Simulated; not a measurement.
Surface: Si(100) 2x1 dimer surface, one row of 4 dimers, 5 layers, bottom layer H-capped and fixed, every top atom capped by H; cell 7.7 x 15.3 Å; about 5 Å thick over the host's atoms, 24 atoms held; the lower dihydride is canted and the layers over it are shifted sideways by a few tenths of an Å, alike in all states. The numbers are results of PBE-D3(BJ) (plane waves to 420 eV, PAW), not measurements. Sampling: 2x1x1 k points. The slab states were run without spin polarisation. Results hold for this slab, coverage and mesh. No zero-point or entropy terms are included. Each state was relaxed from one prepared geometry.

One SiH2 a cell is brought to Si(100)-2x1:H. Relaxed result near the molecule:

```
atom     x (Å)  y (Å)   z (Å)
------  ------  -----  ------
Si(1)    1.666  4.474   7.607
H(29)    1.134  0.629   9.007
H(30)   -0.637  4.297   9.790
H(61)    1.134  8.289   9.007
Si(c0)   0.853  4.423   9.799
H(c1)    1.224  5.680  10.520
H(c2)    1.430  3.255  10.533
```

Problem. What is the energy change on arrival against the free SiH2 and the slab before, and how much of it is dispersion?

Solution. -2.92 eV (negative: bound); the D3 term gives -0.25 eV of it. Bond to the surface: Si(1)-Si(c0) 2.34 Å. The capping atom H(30) has moved from Si(1) to the molecule (H(30)-Si(c0) 1.50 Å): SiH2 has inserted into a surface Si-H bond and become an SiH3 group, so the energy is that of a reaction, not of a molecule bound intact.
